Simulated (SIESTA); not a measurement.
```
CELL_PARAMETERS angstrom
      2.74620     0.00000     0.00000
     -1.37310     2.37828     0.00000
      0.00000     0.00000    33.96971
ATOMIC_POSITIONS crystal
  Re 0.66667 0.33333 0.27139
  Re 0.33333 0.66667 0.20607
  Re 0.66667 0.33333 0.40202
  Re 0.33333 0.66667 0.33670
  Re 0.66667 0.33333 0.53266
  Re 0.33333 0.66667 0.46734
  Re 0.66667 0.33333 0.66330
  Re 0.33333 0.66667 0.59798
  Re 0.66667 0.33333 0.79393
  Re 0.33333 0.66667 0.72861
```

Level of theory: SIESTA 5.4.2 with GGA PBE, numerical atomic orbitals DZP, PseudoDojo PBE standard norm-conserving potentials (rewritten from UPF to PSML).

The set-up and first iterations of a SIESTA log for a (001) slab of Re (cut from a parent of space group no. 194; 10 atoms in the cell):

```
reinit: Reading from file input.fdf

reinit: System Name: Re
reinit: System Label: Re

coor:   Atomic-coordinates input format  =     Cartesian coordinates
coor:                                          (in units of alat)

siesta: Atomic coordinates (Bohr) and species
siesta:      2.59479   1.49810  17.42120  1        1
siesta:     -0.00000   2.99620  13.22809  1        2
siesta:      2.59479   1.49810  25.80724  1        3
siesta:     -0.00000   2.99620  21.61413  1        4
siesta:      2.59479   1.49810  34.19328  1        5
siesta:     -0.00000   2.99620  30.00017  1        6
siesta:      2.59479   1.49810  42.57932  1        7
siesta:     -0.00000   2.99620  38.38621  1        8
siesta:      2.59479   1.49810  50.96536  1        9
siesta:     -0.00000   2.99620  46.77225  1       10

siesta: System type = slab

initatomlists: Number of atoms, orbitals, and projectors:     10   190   320

   [... lines left out ...]
diag: Parallel block-size                           = 64
diag: Parallel distribution                         =     1 x     1
diag: Used triangular part                          = Lower
diag: Absolute tolerance                            =  0.100E-15
diag: Orthogonalization factor                      =  0.100E-05
diag: Memory factor                                 =  1.0000

superc: Internal auxiliary supercell:     7 x     7 x     1  =      49
superc: Number of atoms, orbitals, and projectors:    490   9310  15680

                        Single-point calculation

superc: Internal auxiliary supercell:     7 x     7 x     1  =      49
superc: Number of atoms, orbitals, and projectors:    490   9310  15680

outcell: Unit cell vectors (Ang):
        2.746200    0.000000    0.000000
       -1.373100    2.378279    0.000000
        0.000000    0.000000   33.969710

outcell: Cell vector modules (Ang)   :    2.746200    2.746200   33.969710
outcell: Cell angles (23,13,12) (deg):     90.0000     90.0000    120.0000
outcell: Cell volume (Ang**3)        :    221.8640
new_DM -- step:     1
Initializing Density Matrix...

Attempting to read DM from file... Failed...
DM filled with atomic data:

InitMesh: MESH = 30 x 30 x 432 = 388800
InitMesh: Mesh cutoff (required, used) =   400.000   439.763 Ry

stepf: Methfessel-Paxton step function
       Using Hermite-Gauss polynomials of order  0
        iscf     Eharris(eV)        E_KS(eV)     FreeEng(eV)     dDmax    Ef(eV) dHmax(eV)
   scf:    1   -23572.160198   -23595.693422   -23595.723605  0.844410 -1.600681 10.837993
   scf:    2   -22816.947202   -23343.306702   -23343.351906  0.409820 -2.210970170.296552
   scf:    3   -23676.166521   -23547.543838   -23547.577000  0.166676 -2.391088 78.944580
   scf:    4   -23595.427601   -23583.156426   -23583.192665  0.338879 -2.498011 45.280204
   scf:    5   -23589.099236   -23592.554629   -23592.586591  0.163471 -2.862844 36.706968
```

Q: Will this run converge, and how will it end?

A: The run ended unconverged after 150 iterations. It gives no final result for the task that was set. The log goes on:

```
   [... 141 lines left out ...]
   scf:  147   -23605.421419   -23605.421429   -23605.459684  0.000092 -3.186712  0.021847
   scf:  148   -23605.421426   -23605.421431   -23605.459686  0.000101 -3.186651  0.007631
   scf:  149   -23605.421421   -23605.421430   -23605.459684  0.000111 -3.186673  0.019961
   scf:  150   -23605.421431   -23605.421434   -23605.459686  0.000107 -3.186700  0.008154
SCF_NOT_CONV: SCF did not converge in maximum number of steps (required).
SCF_NOT_CONV: SCF did not converge in maximum number of steps (required).
Geom step, scf iteration, dDmax, dHmax:    0   150      0.000107     0.000599
Geom step, scf iteration, dDmax, dHmax:    0   150      0.000107     0.000599

ABNORMAL_TERMINATION
ABNORMAL_TERMINATION
Stopping Program from Node:    0
Stopping Program from Node:    0
```

The starting cell has typed, rounded lattice constants, without a prior relaxation at this level. The slab is cut from that crystal, and its faces are unrelaxed. Its lattice was rescaled by up to half a per cent. Values carry the incompleteness of an atom-centred basis.

The run was DFT, GGA PBE, numerical atomic orbitals DZP, PseudoDojo PBE standard norm-conserving potentials (rewritten from UPF to PSML). Main settings of its input:

* **XC.functional**: GGA
* **XC.authors**: PBE
* **potentials**: PseudoDojo PBE standard
* **PAO.BasisSize**: DZP
* **PAO.EnergyShift**: 0.01 Ry
* **MeshCutoff**: 400 Ry
* **kgrid.MonkhorstPack**: 6 6 1
* **OccupationFunction**: MP
* **OccupationMPOrder**: 0
* **ElectronicTemperature**: 100 meV
* **MaxSCFIterations**: 150
* **SCF.Mixer.Method**: Broyden
